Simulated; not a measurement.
MgB2, response to strain

Start from MgB2 (space group P6/mmm, No. 191; relaxed with 0.1 eV smearing).

```xyz
3
Lattice="3.0640 0.0000 0.0000 -1.5320 2.6535 0.0000 0.0000 0.0000 3.4977" Properties=species:S:1:pos:R:3 pbc="T T T"
Mg     0.0000     0.0000     0.0000
B      1.5320     0.8845     1.7488
B      0.0000     1.7690     1.7488
```

Cartesian axes are those of the cell as printed.

Strains are applied to the cell and any free atomic positions relax.

Calculations: PBEsol/PAW, no spin-orbit coupling.

Candidates:
(a) tensor shear ε_xz = +2.00 %
(b) tensor shear ε_xz = +0.86 %
(c) tensor shear ε_xz = +1.43 %

Notes on the quantities. energy relative to the base: free energy F.

Order them by energy relative to the base, highest first.

(a) tensor shear ε_xz = +2.00 % (+3.6 meV/atom), (c) tensor shear ε_xz = +1.43 % (+1.9 meV/atom), (b) tensor shear ε_xz = +0.86 % (+0.7 meV/atom)

No phonon test of stability was made. All final runs are without spin polarisation.
